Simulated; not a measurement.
A computed series for MgS: alloy series

Consider MgS in the rock salt structure (space group Fm-3m, No. 225; a = 5.230 Å).

The other end (x = 1) is BeS in the rock salt structure (space group Fm-3m, No. 225; a hypothetical phase, not in the database extracts checked): 12.40 Å³/atom, gap 0.97 eV; this end may not be an ambient phase.

Be replaces a fraction x of Mg; each row is one arrangement (x, atoms in the cell, starting space group or random), fully relaxed.

Method: PBE, PAW, cutoff 420 eV, no spin-orbit coupling.

Candidates:
(a) x(Be) = 0.75, 8 atoms, Pmmm
(b) x(Be) = 0.667, 6 atoms, P-3m1
(c) x(Be) = 0.5, 8 atoms, C2/m
(d) x(Be) = 0.25, 8 atoms, P4/mmm
(e) x(Be) = 0.5, 4 atoms, R-3m

For the base:

```
Property                         Result
-----------------------------  --------
Shortest interatomic distance  261.5 pm
```

Task: Order them by shortest interatomic distance, lowest first.

Result: (a) x(Be) = 0.75, 8 atoms, Pmmm (226.2 pm), (c) x(Be) = 0.5, 8 atoms, C2/m (227.5 pm), (b) x(Be) = 0.667, 6 atoms, P-3m1 (232.6 pm), (d) x(Be) = 0.25, 8 atoms, P4/mmm (234.5 pm), (e) x(Be) = 0.5, 4 atoms, R-3m (237.3 pm)

These are small ordered cells, not random alloys; other orderings at the same x differ. Whether these cells are dynamically stable was not tested.
